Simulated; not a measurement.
**Input and output of a self-consistent single point for MnRh (Pm-3m, 2 atoms in the cell) (unnamed code)**

Method: LDA (PW92), default PAW files made with PBE (plane waves; the unnamed code).

The input file:

Unnamed-code input:
```yaml
crystal:
  lattice:
    - [3.036572, 0.000000, 0.000000]
    - [0.000000, 3.036572, 0.000000]
    - [0.000000, 0.000000, 3.036572]
  atoms:
    - { symbol: Mn, position_ang: [0.000000, 0.000000, 0.000000], spin: 4.0 }
    - { symbol: Rh, position_ang: [1.518286, 1.518286, 1.518286], spin: 1.0 }
basis:
  ecutwfc: 420.0
kpoints:
  mp_grid: { grid: [11, 11, 11] }
hamiltonian:
  xc: lda
  pseudopotentials: { kind: paw }
magnetization:
  spin_polarized: true
scf:
  occupations: { method: gaussian, width: 0.1 }
output:
  forces: true
  eigenvalues: true
  stress: true
```

Log, with long lists cut:

```
WARN dft: RAYON_NUM_THREADS=1 ignored (pool sized by the plan → 1); use --threads N
Pseudopotentials: kind: paw
Pseudopotential: Mn, paw, valence charge 15
Pseudopotential: Rh, paw, valence charge 17
Crystal: 2 atoms, lattice volume = 28.000 Å³
Basis set: ecut = 420 eV, 515 PW (Γ)
Bands: 23, of which v1, the nominal top of the filled ones, is band 16 counted from 1 (15 counted from 0)
Symmetry: 48 space group operations
Space group: Pm-3m (ITA 221), of the structure as read, at distance tolerance 3.0e-5 Å
Magnetic group: BNS 221.92 (UNI 1594), of the structure as read, at distance tolerance 3.0e-5 Å
k-points: 56 of 1331
PAW frozen core: Mn, regenerated for the run's functional, and the local potential with it
PAW frozen core: Rh, regenerated for the run's functional, and the local potential with it
Initial density: superposition of atomic densities (chi_scale 0.1, normalization cell)
Starting moments: Σ|m| = 5 μB on 2 of 2 sites
Initial wavefunctions: pseudopotential atomic-orbital guess
Eigensolver: davidson
Functional: x = slater, c = lda
SCF iter   1: F=—  HF=-10120.647192 eV  |F-HF|=—  |Δ(HF+E_count)|=         —  Δρ=7.53e-2 (↑7.53e-2 ↓4.97e-2)  dr2=3.15e0  dr2_m=3.65e-1  M=3.942 μB ∫|m|=3.951 μB  β_m=0.30  ethr=3.10e-3  ⟨swp⟩=4.5  Hψ=9539  notcnv=0
Mixer restart at iter 1: flushing history
all-band conjugate gradients solve this SCF's bands
preconditioner: auto → none
SCF iter   2: F=—  HF=-10119.772668 eV  |F-HF|=—  |Δ(HF+E_count)|=   8.75e-1  Δρ=4.17e-2 (↑4.17e-2 ↓3.13e-2)  dr2=1.19e0  dr2_m=1.20e-1  M=3.986 μB ∫|m|=3.999 μB  β_m=0.48  ethr=3.10e-3  ⟨swp⟩=2.2  Hψ=4285  notcnv=0  defer=163
SCF iter   3: F=—  HF=-10119.709843 eV  |F-HF|=—  |Δ(HF+E_count)|=   6.28e-2  Δρ=2.24e-2 (↑2.24e-2 ↓1.65e-2)  dr2=4.05e-1  dr2_m=8.95e-3  M=4.042 μB ∫|m|=4.059 μB  β_m=0.38  ethr=3.10e-3  ⟨swp⟩=2.4  Hψ=4250  notcnv=0  defer=163
SCF iter   4: F=—  HF=-10119.630118 eV  |F-HF|=—  |Δ(HF+E_count)|=   7.97e-2  Δρ=7.91e-3 (↑7.91e-3 ↓6.31e-3)  dr2=1.53e-2  dr2_m=5.46e-3  M=4.043 μB ∫|m|=4.064 μB  β_m=0.51  ethr=1.26e-3  ⟨swp⟩=2.3  Hψ=4233  notcnv=0  defer=158
SCF iter   5: F=—  HF=-10119.682819 eV  |F-HF|=—  |Δ(HF+E_count)|=   5.27e-2  Δρ=2.71e-3 (↑2.71e-3 ↓1.70e-3)  dr2=2.73e-3  dr2_m=4.85e-4  M=4.041 μB ∫|m|=4.067 μB  β_m=0.76  ethr=4.77e-5  ⟨swp⟩=2.0  Hψ=4945  notcnv=0  defer=158
SCF iter   6: F=—  HF=-10119.692849 eV  |F-HF|=—  |Δ(HF+E_count)|=   1.00e-2  Δρ=1.34e-3 (↑1.34e-3 ↓9.50e-4)  dr2=1.14e-3  dr2_m=4.05e-5  M=4.039 μB ∫|m|=4.068 μB  β_m=0.85  ethr=8.54e-6  ⟨swp⟩=2.2  Hψ=3664  notcnv=0  defer=158
SCF iter   7: F=—  HF=-10119.693457 eV  |F-HF|=—  |Δ(HF+E_count)|=   6.08e-4  Δρ=3.55e-4 (↑3.34e-4 ↓3.55e-4)  dr2=3.32e-5  dr2_m=2.23e-5  M=4.037 μB ∫|m|=4.066 μB  β_m=0.93  ethr=3.57e-6  ⟨swp⟩=2.3  Hψ=3823  notcnv=0  defer=158
SCF iter   8: F=—  HF=-10119.693454 eV  |F-HF|=—  |Δ(HF+E_count)|=   3.22e-6  Δρ=1.32e-4 (↑1.32e-4 ↓1.08e-4)  dr2=1.80e-5  dr2_m=1.96e-7  M=4.038 μB ∫|m|=4.067 μB  β_m=0.80  ethr=1.04e-7  ⟨swp⟩=2.0  Hψ=3973  notcnv=0  defer=158
SCF iter   9: F=—  HF=-10119.693451 eV  |F-HF|=—  |Δ(HF+E_count)|=   2.39e-6  Δρ=5.21e-5 (↑5.21e-5 ↓4.66e-5)  dr2=3.25e-6  dr2_m=1.84e-8  M=4.038 μB ∫|m|=4.067 μB  β_m=0.87  ethr=5.63e-8  ⟨swp⟩=1.9  Hψ=3171  notcnv=0  defer=158
SCF iter  10: F=—  HF=-10119.693451 eV  |F-HF|=—  |Δ(HF+E_count)|=   5.14e-7  Δρ=7.28e-6 (↑7.28e-6 ↓5.08e-6)  dr2=4.60e-8  dr2_m=1.02e-9  M=4.037 μB ∫|m|=4.067 μB  β_m=0.93  ethr=1.02e-8  ⟨swp⟩=2.2  Hψ=3386  notcnv=0  defer=158
SCF iter  11: F=-10119.693451 eV  HF=-10119.693451 eV  |F-HF|=2.12e-8  |Δ(HF+E_count)|=   6.99e-9  Δρ=4.53e-6 (↑3.10e-6 ↓4.53e-6)  dr2=2.29e-8  dr2_m=1.60e-10  M=4.037 μB ∫|m|=4.067 μB  ethr=1.44e-10  ⟨swp⟩=6.0  Hψ=9707  notcnv=0
SCF 1 converged in 11 iterations: F = -10119.693451 eV  dr2 = 2.29e-8
SCF converged after 11 iterations
Magnetization: 4.0375 μB (18.0187 up, 13.9813 down)
Absolute magnetization: 4.0664 μB (∫|ρ↑−ρ↓|, with the PAW one-centre terms)
Spin contamination: 0.0999 ħ² per cell (⟨S²⟩ above its minimum at these occupations)
Per-site moments (μB) at R_I (Å): [(3.372264158559974, 1.0847712531234648), (0.5378803136805094, 1.0847712531234648)]
Free energy (F): -10119.693451 eV
Harris-Foulkes:  -10119.693451 eV  (|F-HF|=2.12e-8)
Internal energy: -10119.685064 eV  (E = F + TS)
E sigma→0 (E₀):  -10119.689257 eV
Entropy (-TS):   -0.008387 eV (-4.194 meV/atom)
Fermi energy:    18.164914 eV
--- Per-component energies (eV) ---
  E_band       = -335.352331
  E_kinetic    = 874.503595
  E_local      = -3452.031535  (includes V_loc(G=0)·N_el)
  E_nonlocal   = 610.368194
  E_hartree    = 1314.239295
  E_xc         = -332.197104
  E_vxc        = -421.741893  (∫ρ·V_xc dr)
  E_paw        = -4708.000305  (= ΣΔE_a)
  E_vpaw       = -574.930973  (= ΣTr[D̂ρ^β])
  E_aug_tail   = 0.000740  (compensation charges beyond the density's cutoff)
  E_ewald      = -4427.574378
  E_core_change = 1.006435  (= ΣΔE_core)
  E_smearing   = -0.008387  (= −TS)
  E_closure    = -0.000000  (closes the sum)
  Σ components = -10119.693451   (vs F -10119.693451, Δ=0.00e0)
--- Forces (eV/Å), atoms counted from 1 ---
  atom   1  Mn    -0.00000000    -0.00000000    -0.00000000
  atom   2  Rh     0.00000000     0.00000000     0.00000000
  max |Σ_I F_I| component: 1.21e-29 eV/Å
--- Stress (GPa, compression-positive) ---
      -15.499386       0.000000       0.000000
        0.000000     -15.499386       0.000000
        0.000000       0.000000     -15.499386
  P = ⅓ Tr σ = -15.4994 GPa (-154.994 kbar)
  The stress holds the Pulay correction. Without it, at fixed plane waves, as pw.x and ABINIT print it: P = -15.5673 GPa
--- Band table (eV; the first three rows and the last of 112) ---
  k-point 0 ↑: bands = ["-61.9421", "-60.2022", "-31.0152", "-31.0152", "-31.0152", "-28.1028", "-28.1028", "-28.1028", "10.2004", "12.9087", "12.9087", "15.5172", "15.5172", "15.5172", "17.1550", "17.1550", "18.4612", "18.4612", "18.4612", [...]
  k-point 1 ↑: bands = ["-61.9416", "-60.2019", "-31.0183", "-31.0142", "-31.0142", "-28.1127", "-28.1030", "-28.1030", "10.3614", "12.9828", "13.0045", "15.5154", "15.5154", "15.5699", "17.0609", "17.1916", "18.2672", "18.2672", "18.3961", [...]
  k-point 2 ↑: bands = ["-61.9403", "-60.2009", "-31.0267", "-31.0115", "-31.0115", "-28.1391", "-28.1035", "-28.1035", "10.8276", "13.2008", "13.2652", "15.5200", "15.5200", "15.7248", "16.7884", "17.2959", "17.7873", "17.7873", "18.2081", [...]
  k-point 55 ↓: bands = ["-59.7609", "-58.3340", "-27.7973", "-27.7824", "-27.7824", "-27.5525", "-27.5525", "-27.5373", "14.4417", "14.5175", "14.5175", "17.1534", "17.1534", "17.1942", "18.5684", "18.5684", "20.5136", "20.5136", "25.9207", [...]
```

The run converged in 11 iterations.

The starting cell comes from a database of computed structures (which also holds hypothetical and non-ambient phases and stackings), without a prior relaxation at this level. Its lattice was rescaled by up to half a per cent. The magnetic order is the one reached from the typed start; others were not searched systematically. With a pressure of about -15 GPa the cell is away from its equilibrium volume at this level. The unnamed code's pressure includes its estimate of the finite-basis (Pulay) stress.
